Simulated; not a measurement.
We consider rock-salt CeN, described by BLYP (plane waves, PAW).

Numerical settings: plane-wave cutoff 520 eV, 20×20×20 k mesh, Fermi–Dirac smearing 0.05 eV, spin-polarised with parallel moments, scalar-relativistic PAW data made under PBE.

Cell (relaxed at this level):

```
CeN
1.0
    0.00000     2.57335     2.57335
    2.57335     0.00000     2.57335
    2.57335     2.57335     0.00000
Ce N
1 1
Cartesian
  0.00000   0.00000   0.00000
  2.57335   2.57335   2.57335
```
Starting moments (μB, in the order of the record's atoms Ce N): 1.0 0.0.

Question: Predict the bulk modulus and pressure derivative B′ of the bulk modulus.

Answer: 
- bulk modulus: 119 GPa
- pressure derivative B′ of the bulk modulus: 4.2

The run finds no gap.

Measured, for comparison: bulk modulus 135 ± 1 GPa (room temperature, not corrected to a static lattice, our sources range from 135 to 156; as tabulated in Nielsen et al. (2017), arXiv:1701.04237). Computed (rounded) less measured: bulk modulus not scored (sources differ).

Note: the magnetic order was assumed, not searched for or taken from measurement; the 4f shell is treated without U or exact exchange, so its levels and filling can be wrong; the volume lies 8 % above that of the published cell.

Spin–orbit coupling is not included; it can open a gap where bands touch, and shift volumes and moduli.

The result took about 5 core-minutes (a rough figure).
